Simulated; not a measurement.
**A computed series for KBr: point defects**

Take a 16-atom supercell of KBr in the rock salt structure (space group Fm-3m, No. 225) at its relaxed geometry as the base.

```yaml
crystal:
  lattice:
    - [0.00000, 6.60822, 6.60822]
    - [6.60822, 0.00000, 6.60822]
    - [6.60822, 6.60822, 0.00000]
  atoms:
    - { symbol: Br, position: [0.00000, 0.00000, 0.00000] }
    - { symbol: Br, position: [0.00000, 0.00000, 0.50000] }
    - { symbol: Br, position: [0.00000, 0.50000, 0.00000] }
    - { symbol: Br, position: [0.00000, 0.50000, 0.50000] }
    - { symbol: Br, position: [0.50000, 0.00000, 0.00000] }
    - { symbol: Br, position: [0.50000, 0.00000, 0.50000] }
    - { symbol: Br, position: [0.50000, 0.50000, 0.00000] }
    - { symbol: Br, position: [0.50000, 0.50000, 0.50000] }
    - { symbol: K, position: [0.25000, 0.25000, 0.25000] }
    - { symbol: K, position: [0.25000, 0.25000, 0.75000] }
    - { symbol: K, position: [0.25000, 0.75000, 0.25000] }
    - { symbol: K, position: [0.25000, 0.75000, 0.75000] }
    - { symbol: K, position: [0.75000, 0.25000, 0.25000] }
    - { symbol: K, position: [0.75000, 0.25000, 0.75000] }
    - { symbol: K, position: [0.75000, 0.75000, 0.25000] }
    - { symbol: K, position: [0.75000, 0.75000, 0.75000] }
```

One neutral defect a cell, atoms relaxed at fixed cell.

Level of theory: r2SCAN (PAW; 500 eV plane waves; scalar-relativistic without spin-orbit coupling).

```tsv
case	pressure	largest displacement of a host atom from its site in the perfect cell
perfect supercell	0.0 GPa	–
Br vacancy	0.1 GPa	0.01 Å
Cl on a Br site	-0.3 GPa	0.05 Å
Li interstitial (started 2.58 Å from the nearest host atom), symmetric start	1.2 GPa	0.36 Å
```

Other magnetic orders, which the real material may have, were not ruled out. The cell is small, so the values are those of an ordered compound at a high defect concentration; dilute-limit values will differ. The mesh was chosen for an insulator and is coarse for the gapless case. Defects with a symmetric start kept the site's symmetry and may sit on a saddle; the others started slightly shaken. Starting moments died away, wholly or in part, for Cl on a Br site and Li interstitial (started 2.58 Å from the nearest host atom); another magnetic solution may exist.
